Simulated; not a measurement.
# What As → Bi does to TaAs

Consider TaAs (space group I4_1md, No. 109; a = 3.4419 Å, c = 11.7123 Å).

Now apply this change: full substitution As → Bi; the structure is relaxed again.

Method: r2SCAN (plane waves to 500 eV, PAW, scalar-relativistic without spin-orbit coupling). Settings: 17×17×17 k-points, 0.05 eV Fermi–Dirac smearing, for the changed cell.

```csv
quantity,base,changed,shift
volume per atom,17.34 Å³,22.82 Å³,+5.473 Å³
density,12.25 g/cm³,14.19 g/cm³,+1.94 g/cm³
lattice parameter a,3.442 Å,3.810 Å,+0.368 Å
c/a ratio,3.403,3.300,-0.103
space group,I4_1md (No. 109),I4_1md (No. 109),–
shortest interatomic distance,2.609 Å,2.863 Å,+0.254 Å
band gap,zero,zero,–
```

Final structure:

```yaml
crystal:
  lattice:
    - [-1.90515, 1.90515, 6.28627]
    - [1.90515, -1.90515, 6.28627]
    - [1.90515, 1.90515, -6.28627]
  atoms:
    - { symbol: Ta, position: [0.49800, 0.49800, 0.00000] }
    - { symbol: Ta, position: [0.24800, 0.74800, 0.50000] }
    - { symbol: Bi, position: [0.91800, 0.91800, 0.00000] }
    - { symbol: Bi, position: [0.66800, 0.16800, 0.50000] }
```

Spin-orbit coupling, missing from the scalar runs, can matter with Bi and Ta. Whether these cells are dynamically stable was not tested. As relaxed here, TaBi is a hypothetical phase, not in the database extracts checked. All final runs are without spin polarisation. The zero gap of TaAs fits the real material, which is a Weyl semimetal.

The program is a quantum-chemistry and plane-wave code.
